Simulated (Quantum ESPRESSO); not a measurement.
**A self-consistent single point of LaMg (C2, 6 atoms in the cell) with Quantum ESPRESSO**

Level of theory: LDA (PZ), GBRV 1.5 ultrasoft (LDA) pseudopotentials (plane waves; Quantum ESPRESSO 7.5).

Input:

```fortran
&control
   calculation = 'scf',
   prefix = 'run',
   outdir = './tmp/',
   pseudo_dir = './',
   tprnfor = .true.,
   tstress = .true.,
/
&system
   ibrav = 0,
   nat = 6,
   ntyp = 2,
   ecutwfc = 40,
   ecutrho = 200,
   occupations = 'smearing',
   smearing = 'gaussian',
   degauss = 0.0036749,
/
&electrons
   conv_thr = 1.0e-11,
   mixing_beta = 0.3,
/
ATOMIC_SPECIES
La   138.9055  la_lda_v1.uspp.F.UPF
Mg    24.3050  mg_lda_v1.4.uspp.F.UPF
ATOMIC_POSITIONS angstrom
La    3.5705661732    2.0585184060    0.0434853997
La    3.4242248268    2.0585184060    5.7085516003
La    3.4973955000   -0.0880097800    2.8760185000
Mg    5.2625300000   -1.0031900992    0.0000000000
Mg    6.9796918677    0.0044308372    2.8825758222
Mg    0.0150991323    0.0044308372    2.8694611778
K_POINTS automatic
4 4 3  0 0 0
CELL_PARAMETERS angstrom
   5.2625300000    -3.0348200000     0.0000000000
   5.2625300000     3.0348200000     0.0000000000
  -3.5302690000     0.0000000000     5.7520370000
```

Log, with long lists cut:

```
     Message from routine setup:
     using ibrav=0 with symmetry is DISCOURAGED, use correct ibrav instead
     G-vector sticks info
     --------------------
     sticks:   dense  smooth     PW     G-vecs:    dense   smooth      PW
     Sum        1813    1459    421                59277    42365    6651

     bravais-lattice index     =            0
     lattice parameter (alat)  =      11.4799  a.u.
     unit-cell volume          =    1239.8690 (a.u.)^3
     number of atoms/cell      =            6
     number of atomic types    =            2
     number of electrons       =        63.00
     number of Kohn-Sham states=           38
     kinetic-energy cutoff     =      40.0000  Ry
     charge density cutoff     =     200.0000  Ry
     scf convergence threshold =      1.0E-11
     mixing beta               =       0.3000
     number of iterations used =            8  plain     mixing
     Exchange-correlation=  SLA  PZ   NOGX NOGC
                           (   1   1   0   0   0   0   0)

     crystal axes: (cart. coord. in units of alat)
               a(1) = (   0.866275  -0.499567   0.000000 )
               a(2) = (   0.866275   0.499567   0.000000 )
               a(3) = (  -0.581124   0.000000   0.946854 )

     reciprocal axes: (cart. coord. in units 2 pi/alat)
               b(1) = (  0.577184 -1.000866  0.354242 )
               b(2) = (  0.577184  1.000866  0.354242 )
               b(3) = ( -0.000000  0.000000  1.056129 )

     ./la_lda_v1.uspp.F.UPF
     Pseudo is Ultrasoft + core correction, Zval = 11.0
     Using radial grid of  995 points,  8 beta functions with:
     Q(r) pseudized with  8 coefficients,  rinner =    1.700   1.700   1.700
                                                       1.700   1.700   1.700
                                                       1.700

     ./mg_lda_v1.4.uspp.F.UPF
     Pseudo is Ultrasoft, Zval = 10.0
     Using radial grid of  821 points,  7 beta functions with:
     Q(r) pseudized with  8 coefficients,  rinner =    1.200   1.200   1.200
                                                       1.200   1.200

     atomic species   valence    mass     pseudopotential
     La               11.00   138.90550     La( 1.00)
     Mg               10.00    24.30500     Mg( 1.00)

      2 Sym. Ops. (no inversion) found

   Cartesian axes

     site n.     atom                  positions (alat units)
         1        La     tau(   1) = (   0.5877576   0.3388566   0.0071582  )
         2        La     tau(   2) = (   0.5636681   0.3388566   0.9396955  )
         3        La     tau(   3) = (   0.5757129  -0.0144875   0.4734268  )
         4        Mg     tau(   4) = (   0.8662750  -0.1651370   0.0000000  )
         5        Mg     tau(   5) = (   1.1489402   0.0007294   0.4745062  )
         6        Mg     tau(   6) = (   0.0024855   0.0007294   0.4723474  )

     number of k points=    17  Gaussian smearing, width (Ry)=  0.0037
                       cart. coord. in units 2pi/alat
        k(    1) = (   0.0000000   0.0000000   0.0000000), wk =   0.0416667
        k(    2) = (   0.0000000   0.0000000   0.3520431), wk =   0.0833333
        k(    3) = (   0.1442960   0.2502165   0.0885606), wk =   0.1666667
   [... 14 lines left out ...]

     Dense  grid:    59277 G-vectors     FFT dimensions: (  54,  54,  60)

     Smooth grid:    42365 G-vectors     FFT dimensions: (  48,  48,  54)

     Initial potential from superposition of free atoms

     starting charge      62.0134, renormalised to      63.0000

     negative rho (up, down):  2.543E-01 0.000E+00

     Self-consistent Calculation

     iteration #  1     ecut=    40.00 Ry     beta= 0.30
     Davidson diagonalization with overlap
     ethr =  1.00E-02,  avg # of iterations =  2.0

     Threshold (ethr) on eigenvalues was too large:
     Diagonalizing with lowered threshold

     Davidson diagonalization with overlap
     ethr =  9.71E-04,  avg # of iterations =  2.0

     negative rho (up, down):  2.269E-01 0.000E+00

     total energy              =    -681.75274952 Ry
     estimated scf accuracy    <       0.55221309 Ry

     iteration #  2     ecut=    40.00 Ry     beta= 0.30
     Davidson diagonalization with overlap
     ethr =  8.77E-04,  avg # of iterations =  4.3

     negative rho (up, down):  2.160E-01 0.000E+00

     total energy              =    -681.81960035 Ry
     estimated scf accuracy    <       0.10373976 Ry

     iteration #  3     ecut=    40.00 Ry     beta= 0.30
     Davidson diagonalization with overlap
     ethr =  1.65E-04,  avg # of iterations =  3.3

     negative rho (up, down):  2.048E-01 0.000E+00

     total energy              =    -681.81781864 Ry
     estimated scf accuracy    <       0.03031588 Ry

   [... 11 blocks of this kind left out ...]

     iteration # 15     ecut=    40.00 Ry     beta= 0.30
     Davidson diagonalization with overlap
     ethr =  1.61E-13,  avg # of iterations =  5.3

     negative rho (up, down):  1.872E-01 0.000E+00

     total energy              =    -681.81979903 Ry
     estimated scf accuracy    <          2.3E-11 Ry

     iteration # 16     ecut=    40.00 Ry     beta= 0.30
     Davidson diagonalization with overlap
     ethr =  1.00E-13,  avg # of iterations =  1.8

     negative rho (up, down):  1.872E-01 0.000E+00

     End of self-consistent calculation

          k = 0.0000 0.0000 0.0000 (  5275 PWs)   bands (ev):

   -66.6191 -66.6187 -66.3702 -34.0617 -34.0612 -34.0540 -34.0538 -34.0442
   -34.0422 -33.8208 -33.7999 -33.7951 -24.5515 -24.3536 -24.1929  -8.7585
    -8.5005  -8.3261  -8.2265  -8.1459  -7.6760  -7.6211  -7.5974  -7.3558
     3.5498   6.0529   7.2103   7.5950   7.5998   7.9697   7.9855   8.2986
     8.4518   9.0712   9.4960   9.8347   9.8393   9.9301

          k = 0.0000 0.0000 0.3520 (  5320 PWs)   bands (ev):

   -66.6191 -66.6187 -66.3702 -34.0617 -34.0612 -34.0540 -34.0538 -34.0442
   -34.0422 -33.8208 -33.7999 -33.7951 -24.5208 -24.3858 -24.1930  -8.6413
    -8.4220  -8.2656  -8.2151  -8.1173  -7.8606  -7.6788  -7.6054  -7.4542
     4.1777   5.5239   7.0832   7.3689   7.5507   7.7366   8.3535   8.3951
     8.7187   8.9378   9.4658   9.6318   9.6897   9.9185

   [... 15 blocks of this kind left out ...]

     the Fermi energy is     8.4186 ev

!    total energy              =    -681.81979903 Ry
     estimated scf accuracy    <          1.5E-12 Ry
     smearing contrib. (-TS)   =      -0.00090797 Ry
     internal energy E=F+TS    =    -681.81889106 Ry

     The total energy is F=E-TS. E is the sum of the following terms:
     one-electron contribution =    -340.10136216 Ry
     hartree contribution      =     177.40082432 Ry
     xc contribution           =    -195.69519314 Ry
     ewald contribution        =    -323.42316009 Ry

     convergence has been achieved in  16 iterations

     negative rho (up, down):  1.872E-01 0.000E+00

     Forces acting on atoms (cartesian axes, Ry/au):

     atom    1 type  1   force =     0.00329882   -0.00120546   -0.00193567
     atom    2 type  1   force =    -0.00329882   -0.00120546    0.00193567
     atom    3 type  1   force =     0.00000000    0.00344492    0.00000000
     atom    4 type  2   force =     0.00000000    0.00071749    0.00000000
     atom    5 type  2   force =    -0.00236725   -0.00087574   -0.00133695
     atom    6 type  2   force =     0.00236725   -0.00087574    0.00133695

     Total force =     0.007801     Total SCF correction =     0.000001

     negative rho (up, down):  1.872E-01 0.000E+00
          total   stress  (Ry/bohr**3)                   (kbar)     P=      -28.45
  -0.00018073   0.00000000  -0.00000755          -26.59        0.00       -1.11
   0.00000000  -0.00019961   0.00000000            0.00      -29.36        0.00
  -0.00000755   0.00000000  -0.00019996           -1.11        0.00      -29.41

   JOB DONE.
```

The run converged in 16 iterations.

The starting cell comes from a database of computed structures (which also holds hypothetical and non-ambient phases and stackings), without a prior relaxation at this level.

Cost on one core of a shared machine: roughly 4 min.
